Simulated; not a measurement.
Step 3 of the relaxation of Cr on the Ti site in anatase TiO2, charge −1: positions (Å) and forces (eV/Å). These are PBE, PAW (plane waves to 420 eV) values and carry that method's errors. 2×2×2 shifted k-points, spin-polarised from a moment of 3 μB. The relaxation began from host sites, with small random moves.

```
108
Lattice="11.3963 0.0000 0.0000 0.0000 11.3963 0.0000 0.0000 0.0000 9.7007" Properties=species:S:1:pos:R:3:forces:R:3 pbc="T T T"
Cr    -0.0005    -0.0069    -0.0007   -0.0141    0.0238    0.0253
Ti     0.0122     1.8928     2.3847   -0.0685    0.0729    0.1540
Ti     1.8770    -0.0290     7.3153    0.0093    0.0784   -0.0530
Ti     1.9014     1.8575     4.8485   -0.0509    0.1444   -0.0201
O      0.0023    -0.0052     1.9957    0.0039   -0.0051   -0.0331
O      0.0022    -0.0089     7.7100    0.0075    0.0085    0.0058
O     -0.0010     1.9183     0.4116    0.0128   -0.0694   -0.0621
O      0.0045     1.8856     4.4339    0.0211    0.0263   -0.1062
O      1.8844    -0.0176     5.2677    0.0342   -0.0586    0.1192
O      1.9268    -0.0113     9.2932   -0.0556   -0.0206    0.0368
O      1.9087     1.8868     2.8482   -0.0428   -0.0002   -0.0239
O      1.9017     1.8822     6.8597    0.0099   -0.0933   -0.0122
Ti     0.0025     3.7665    -0.0079   -0.0437    0.1431    0.0336
Ti    -0.0153     5.7026     2.3972   -0.0210   -0.0764    0.0532
Ti     1.9081     3.7620     7.2758   -0.0515    0.1138   -0.0904
Ti     1.8787     5.6695     4.8496   -0.0235   -0.0628   -0.0101
O      0.0031     3.7933     2.0088    0.0054   -0.0870   -0.0325
O     -0.0007     3.8033     7.6982    0.0402   -0.0285   -0.0077
O     -0.0080     5.6868     0.4301    0.0122    0.0707   -0.0163
O     -0.0106     5.7031     4.4344    0.0600   -0.0156   -0.0204
O      1.8998     3.7766     5.2705   -0.0105   -0.0147    0.0196
O      1.9131     3.7816     9.2703   -0.0476    0.0139    0.0325
O      1.8902     5.6742     2.8472   -0.0005    0.0256   -0.0038
O      1.8937     5.6761     6.8456    0.0081    0.0693    0.0626
Ti    -0.0086     7.6142     0.0043   -0.0101   -0.1217   -0.0218
Ti     0.0024     9.5232     2.3887   -0.0570   -0.0849   -0.0001
Ti     1.8828     7.5749     7.2663    0.0674   -0.0972    0.0452
Ti     1.8887     9.4816     4.8509    0.0837   -0.0015   -0.0070
O     -0.0019     7.5878     2.0087    0.0026    0.1768   -0.0395
O     -0.0067     7.5989     7.6967    0.0485    0.0108   -0.0022
O     -0.0121     9.4653     0.4087    0.0399    0.0822   -0.0033
O     -0.0015     9.4980     4.4293    0.0466    0.0169   -0.0471
O      1.8904     7.5776     5.2713    0.0065    0.1150    0.0010
O      1.9012     7.5687     9.2758   -0.0871    0.0299   -0.0214
O      1.9022     9.4824     2.8476   -0.0896    0.0063   -0.0030
O      1.9050     9.4747     6.8534   -0.0158    0.0955    0.0023
Ti     3.7765    -0.0182     0.0019    0.0920   -0.0338    0.0293
Ti     3.8082     1.8824     2.4227    0.0403    0.0294    0.1351
Ti     5.6935    -0.0118     7.3016    0.0292    0.0170   -0.0328
Ti     5.7076     1.8868     4.8546    0.0352    0.0302   -0.0732
O      3.8014    -0.0140     2.0074   -0.0093   -0.0008   -0.0379
O      3.8029    -0.0156     7.6963   -0.0871    0.0124    0.0034
O      3.8167     1.8944     0.4301   -0.0091   -0.0767   -0.0362
O      3.8061     1.8801     4.4333   -0.0433   -0.0049   -0.0363
O      5.7041    -0.0044     5.2681   -0.0182    0.0050    0.0533
O      5.7046    -0.0026     9.2710   -0.0603   -0.0121   -0.0019
O      5.7039     1.9040     2.8511   -0.0540   -0.0184   -0.0146
O      5.7077     1.8977     6.8529   -0.0214   -0.0846    0.0415
Ti     3.8034     3.7770    -0.0003    0.0114    0.1310    0.0076
Ti     3.7812     5.6771     2.4269    0.0584    0.0644    0.0472
Ti     5.7013     3.7852     7.2747    0.0429    0.0993   -0.0649
Ti     5.6842     5.6940     4.8519    0.0715    0.0137   -0.0363
O      3.8000     3.7879     2.0062   -0.0112   -0.0647   -0.0227
O      3.8036     3.7820     7.6906   -0.0180    0.0003    0.0246
O      3.7998     5.6823     0.4267   -0.0098   -0.0193   -0.0257
O      3.7906     5.6821     4.4292   -0.0379    0.0140   -0.0036
O      5.7006     3.7963     5.2697   -0.0089   -0.0497    0.0352
O      5.6988     3.8016     9.2732   -0.0512   -0.0048   -0.0004
O      5.6894     5.6976     2.8495   -0.0438   -0.0070   -0.0002
O      5.6908     5.6934     6.8515   -0.0002    0.0073    0.0282
Ti     3.7817     7.5791     0.0000    0.1027   -0.0405    0.0206
Ti     3.7929     9.4777     2.4279    0.1504   -0.0431    0.0225
Ti     5.6819     7.5910     7.2763    0.0578   -0.0634   -0.0201
Ti     5.6969     9.5011     4.8535    0.0580   -0.0444   -0.0787
O      3.7880     7.5767     2.0085   -0.0153    0.0797    0.0008
O      3.7931     7.5808     7.6958   -0.0741    0.0190   -0.0113
O      3.8058     9.4694     0.4314   -0.0168    0.1407   -0.0309
O      3.7988     9.4897     4.4321   -0.1056   -0.0020   -0.0073
O      5.6880     7.5920     5.2719   -0.0042    0.0648    0.0210
O      5.6907     7.5900     9.2750   -0.0199    0.0171   -0.0054
O      5.6980     9.4896     2.8512   -0.0459    0.0287   -0.0108
O      5.6943     9.4900     6.8538   -0.0090    0.0919    0.0314
Ti     7.6201     0.0209     0.0024   -0.0350   -0.0108    0.0924
Ti     7.6103     1.9310     2.4249   -0.0283   -0.0037    0.0695
Ti     9.5035     0.0338     7.3165    0.0103    0.0182   -0.0947
Ti     9.5163     1.9168     4.8485   -0.0217    0.0670    0.0120
O      7.6091     0.0158     2.0086   -0.0311   -0.0322   -0.0553
O      7.5997     0.0079     7.6894    0.0410   -0.0065    0.0434
O      7.5838     1.9277     0.4324    0.0214   -0.1206   -0.0539
O      7.6042     1.9081     4.4289   -0.0302   -0.0153    0.0093
O      9.5064     0.0214     5.2762   -0.0026   -0.0948    0.0429
O      9.4733     0.0219     9.2922    0.0339   -0.0112    0.0161
O      9.4985     1.9242     2.8478    0.1096   -0.0388   -0.0338
O      9.4967     1.9252     6.8570    0.0106   -0.1601    0.0291
Ti     7.6008     3.8219    -0.0003    0.0048    0.0443    0.0465
Ti     7.5837     5.7273     2.4272    0.0217   -0.0360    0.0402
Ti     9.4984     3.8295     7.2732   -0.0252   -0.0110   -0.0523
Ti     9.4931     5.7304     4.8516   -0.0136   -0.0883   -0.0416
O      7.5940     3.8196     2.0110    0.0046   -0.0606   -0.0397
O      7.5948     3.8173     7.6969   -0.0011   -0.0206   -0.0160
O      7.5840     5.7132     0.4284    0.0035   -0.0049   -0.0335
O      7.5892     5.7162     4.4286   -0.0053   -0.0053    0.0191
O      9.4924     3.8183     5.2723    0.0220   -0.0614    0.0194
O      9.4858     3.8195     9.2733    0.0672   -0.0282    0.0311
O      9.4866     5.7051     2.8466    0.0740    0.0149   -0.0093
O      9.4908     5.7185     6.8514    0.0011    0.0006    0.0208
Ti     7.5895     7.6256    -0.0035   -0.0528   -0.1280    0.0526
Ti     7.6064     9.5241     2.4337   -0.1044   -0.0835    0.0171
Ti     9.4874     7.6366     7.2764   -0.0708   -0.1604   -0.0423
Ti     9.5153     9.5381     4.8529   -0.1540   -0.0917   -0.0032
O      7.5862     7.6096     2.0080    0.0337    0.0682   -0.0204
O      7.5866     7.6142     7.6950    0.0338    0.0020   -0.0163
O      7.6022     9.5021     0.4290   -0.0388    0.0874   -0.0273
O      7.5965     9.5104     4.4304    0.0690    0.0046    0.0109
O      9.4924     7.6151     5.2703    0.0054    0.0866    0.0309
O      9.4787     7.5943     9.2724    0.1170    0.0064    0.0074
O      9.4938     9.5078     2.8489    0.1246   -0.0095   -0.0061
O      9.4969     9.5106     6.8538    0.0006    0.1000    0.0306
```

The cell's energy here lies 0.035 eV above the relaxed end, reached after 5 steps.
